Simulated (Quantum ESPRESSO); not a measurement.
Output of a Quantum ESPRESSO run (abridged):

```
     Message from routine setup:
     using ibrav=0 with symmetry is DISCOURAGED, use correct ibrav instead
     G-vector sticks info
     --------------------
     sticks:   dense  smooth     PW     G-vecs:    dense   smooth      PW
     Sum        1305    1041    305                35513    25341    4139

     bravais-lattice index     =            0
     lattice parameter (alat)  =       9.0503  a.u.
     unit-cell volume          =     741.2995 (a.u.)^3
     number of atoms/cell      =           12
     number of atomic types    =            2
     number of electrons       =        48.00
     number of Kohn-Sham states=           29
     kinetic-energy cutoff     =      40.0000  Ry
     charge density cutoff     =     200.0000  Ry
     scf convergence threshold =      1.0E-10
     mixing beta               =       0.7000
     number of iterations used =            8  plain     mixing
     Exchange-correlation= SLA  PW   PSX  PSC
                           (   1   4  10   8   0   0   0)

     crystal axes: (cart. coord. in units of alat)
               a(1) = (   1.000000   0.000000   0.000000 )
               a(2) = (   0.000000   1.000000   0.000000 )
               a(3) = (   0.000000   0.000000   1.000000 )

     reciprocal axes: (cart. coord. in units 2 pi/alat)
               b(1) = (  1.000000  0.000000  0.000000 )
               b(2) = (  0.000000  1.000000  0.000000 )
               b(3) = (  0.000000  0.000000  1.000000 )

     ./mg_pbesol_v1.4.uspp.F.UPF
     Pseudo is Ultrasoft, Zval = 10.0
     Using radial grid of  821 points,  7 beta functions with:
     Q(r) pseudized with  8 coefficients,  rinner =    1.200   1.200   1.200
                                                       1.200   1.200

     ./h_pbesol_v1.4.uspp.F.UPF
     Pseudo is Ultrasoft, Zval =  1.0
     Using radial grid of  615 points,  2 beta functions with:
     Q(r) pseudized with  8 coefficients,  rinner =    0.700

     atomic species   valence    mass     pseudopotential
     Mg               10.00    24.30500     Mg( 1.00)
     H                 1.00     1.00800     H ( 1.00)

     24 Sym. Ops., with inversion, found (18 have fractional translation)

   Cartesian axes

     site n.     atom                  positions (alat units)
         1        Mg     tau(   1) = (   0.5000000   0.5000000   0.0000000  )
         2        Mg     tau(   2) = (   0.0000000   0.5000000   0.5000000  )
         3        Mg     tau(   3) = (   0.0000000   0.0000000   0.0000000  )
         4        Mg     tau(   4) = (   0.5000000   0.0000000   0.5000000  )
         5        H      tau(   5) = (   0.1560600   0.8439400   0.3439400  )
         6        H      tau(   6) = (   0.8439400   0.1560600   0.6560600  )
         7        H      tau(   7) = (   0.3439400   0.1560600   0.8439400  )
         8        H      tau(   8) = (   0.6560600   0.8439400   0.1560600  )
         9        H      tau(   9) = (   0.6560600   0.6560600   0.6560600  )
        10        H      tau(  10) = (   0.3439400   0.3439400   0.3439400  )
        11        H      tau(  11) = (   0.8439400   0.3439400   0.1560600  )
        12        H      tau(  12) = (   0.1560600   0.6560600   0.8439400  )

     number of k points=    24  Gaussian smearing, width (Ry)=  0.0007
                       cart. coord. in units 2pi/alat
        k(    1) = (   0.0000000   0.0000000   0.0000000), wk =   0.0092593
        k(    2) = (   0.0000000   0.0000000   0.1666667), wk =   0.0555556
        k(    3) = (   0.0000000   0.0000000   0.3333333), wk =   0.0555556
   [... 21 lines left out ...]

     Dense  grid:    35513 G-vectors     FFT dimensions: (  48,  48,  48)

     Smooth grid:    25341 G-vectors     FFT dimensions: (  40,  40,  40)

     Initial potential from superposition of free atoms

     starting charge      46.7990, renormalised to      48.0000

     Self-consistent Calculation

     iteration #  1     ecut=    40.00 Ry     beta= 0.70
     Davidson diagonalization with overlap
     ethr =  1.00E-02,  avg # of iterations =  5.4

     total energy              =    -509.62175837 Ry
     estimated scf accuracy    <       1.06187057 Ry

     iteration #  2     ecut=    40.00 Ry     beta= 0.70
     Davidson diagonalization with overlap
     ethr =  2.21E-03,  avg # of iterations =  2.0

     total energy              =    -509.81131081 Ry
     estimated scf accuracy    <       0.02070348 Ry

     iteration #  3     ecut=    40.00 Ry     beta= 0.70
     Davidson diagonalization with overlap
     ethr =  4.31E-05,  avg # of iterations =  4.5

     total energy              =    -509.81350709 Ry
     estimated scf accuracy    <       0.00072395 Ry

   [... 2 blocks of this kind left out ...]

     iteration #  6     ecut=    40.00 Ry     beta= 0.70
     Davidson diagonalization with overlap
     ethr =  6.19E-10,  avg # of iterations =  2.0

     total energy              =    -509.81353900 Ry
     estimated scf accuracy    <       0.00000006 Ry

     iteration #  7     ecut=    40.00 Ry     beta= 0.70
     Davidson diagonalization with overlap
     ethr =  1.28E-10,  avg # of iterations =  2.0

     End of self-consistent calculation

          k = 0.0000 0.0000 0.0000 (  3119 PWs)   bands (ev):

   -70.7684 -70.7667 -70.7667 -70.7667 -37.7528 -37.7528 -37.7528 -37.7512
   -37.7251 -37.7251 -37.7251 -37.7190 -37.7190 -37.7150 -37.7150 -37.7150
    -4.5431   0.2674   0.2674   0.2674   1.4735   1.4735   1.4735   3.8886
     7.1366   7.1366   7.1366   8.8263   8.8263

          k = 0.0000 0.0000 0.1667 (  3142 PWs)   bands (ev):

   -70.7683 -70.7668 -70.7667 -70.7667 -37.7525 -37.7525 -37.7524 -37.7512
   -37.7250 -37.7248 -37.7247 -37.7195 -37.7187 -37.7157 -37.7155 -37.7153
    -4.3734  -0.6597   0.3774   0.3981   1.4671   1.5946   1.9658   3.6308
     6.7608   7.1750   7.2424   8.1845   8.9541

   [... 22 blocks of this kind left out ...]

     the Fermi energy is     4.1120 ev

!    total energy              =    -509.81353901 Ry
     estimated scf accuracy    <          3.7E-11 Ry
     smearing contrib. (-TS)   =      -0.00000000 Ry
     internal energy E=F+TS    =    -509.81353901 Ry

     The total energy is F=E-TS. E is the sum of the following terms:
     one-electron contribution =    -418.71143834 Ry
     hartree contribution      =     202.63203108 Ry
     xc contribution           =     -72.18808740 Ry
     ewald contribution        =    -221.54604435 Ry

     convergence has been achieved in   7 iterations

     Forces acting on atoms (cartesian axes, Ry/au):

     atom    1 type  1   force =     0.00000000    0.00000000   -0.00000000
     atom    2 type  1   force =     0.00000000   -0.00000000    0.00000000
     atom    3 type  1   force =    -0.00000000    0.00000000   -0.00000000
     atom    4 type  1   force =     0.00000000    0.00000000    0.00000000
     atom    5 type  2   force =    -0.00104285    0.00104285    0.00104285
     atom    6 type  2   force =     0.00104285   -0.00104285   -0.00104285
     atom    7 type  2   force =     0.00104285   -0.00104285    0.00104285
     atom    8 type  2   force =    -0.00104285    0.00104285   -0.00104285
     atom    9 type  2   force =    -0.00104285   -0.00104285   -0.00104285
     atom   10 type  2   force =     0.00104285    0.00104285    0.00104285
     atom   11 type  2   force =     0.00104285    0.00104285   -0.00104285
     atom   12 type  2   force =    -0.00104285   -0.00104285    0.00104285

     Total force =     0.005109     Total SCF correction =     0.000000

          total   stress  (Ry/bohr**3)                   (kbar)     P=       -1.76
  -0.00001199   0.00000000   0.00000000           -1.76        0.00        0.00
   0.00000000  -0.00001199   0.00000000            0.00       -1.76        0.00
   0.00000000   0.00000000  -0.00001199            0.00        0.00       -1.76

   JOB DONE.
```

### Question
Write an input that gives this output.

### Answer
Other spellings and defaults could give the same log, and not every line can be read from it. The input that was run (DFT, PBEsol, plane waves, GBRV 1.5 ultrasoft (PBESOL) pseudopotentials):

```fortran
&control
 calculation = 'scf'
 prefix = 'mgh2'
 outdir = './out'
 pseudo_dir = './'
 tprnfor = .true.
 tstress = .true.
/
&system
 ibrav = 0
 nat = 12
 ntyp = 2
 ecutwfc = 40
 ecutrho = 200
 occupations = 'smearing'
 smearing = 'gaussian'
 degauss = 0.000734986
/
&electrons
 conv_thr = 1.0d-10
/
ATOMIC_SPECIES
Mg    24.3050  mg_pbesol_v1.4.uspp.F.UPF
H      1.0080  h_pbesol_v1.4.uspp.F.UPF
ATOMIC_POSITIONS crystal
Mg    0.5000000000    0.5000000000    0.0000000000
Mg    0.0000000000    0.5000000000    0.5000000000
Mg    0.0000000000    0.0000000000    0.0000000000
Mg    0.5000000000    0.0000000000    0.5000000000
H     0.1560600000    0.8439400000    0.3439400000
H     0.8439400000    0.1560600000    0.6560600000
H     0.3439400000    0.1560600000    0.8439400000
H     0.6560600000    0.8439400000    0.1560600000
H     0.6560600000    0.6560600000    0.6560600000
H     0.3439400000    0.3439400000    0.3439400000
H     0.8439400000    0.3439400000    0.1560600000
H     0.1560600000    0.6560600000    0.8439400000
K_POINTS automatic
6 6 6  0 0 0
CELL_PARAMETERS bohr
   9.0503330478     0.0000000000     0.0000000000
   0.0000000000     9.0503330478     0.0000000000
   0.0000000000     0.0000000000     9.0503330478
```

The starting cell comes from a database of computed structures (which also holds hypothetical and non-ambient phases and stackings), without a prior relaxation at this level.
